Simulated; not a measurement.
H on the 1x1 (111) surface of fcc Au (the real clean face reconstructs), one in a 3x3 cell, started at the site 'hollow Au-Au-Au over Au at depth 2.4 Å'

Level of theory: PBE (plane waves to 420 eV, PAW).

Slab: 37 atoms, 7.2 Å thick at the start under the adsorbate (thin: gaps and levels are the slab's own); k 4x4x1, smearing 0.1 eV, dipole-corrected; 18 atoms held, the rest relaxed; symmetry of the start imposed; no spin, no spin-orbit, no U, no dispersion correction. At the end it is bonded to 3 Au. In PBE it is, or lies within 0.03 eV of, the lowest of the starts that converged.

```json
{
 "adsorption energy against ½ H2(g)": "22 kJ/mol",
 "work_function_of_the_top_face": "5.11 eV",
 "change_of_the_work_function": "-0.017 eV",
 "change_of_the_step_from_the_bottom_to_the_top_vacuum_level_against_the_clean_slab": "-0.020 eV",
 "energy_released_by_relaxation": "0.052 eV",
 "height of the binding atom over the mean of the host atoms within 0.3 Å of the top one": "0.823 Å",
 "nearest_host_atoms_of_the_binding_atom": "Au at 1.90 Å, Au at 1.90 Å, Au at 1.90 Å",
 "largest_move_of_a_host_atom": "0.08 Å"
}
```

A negative adsorption energy means that the adsorbate is more stable on the surface than in its reference.
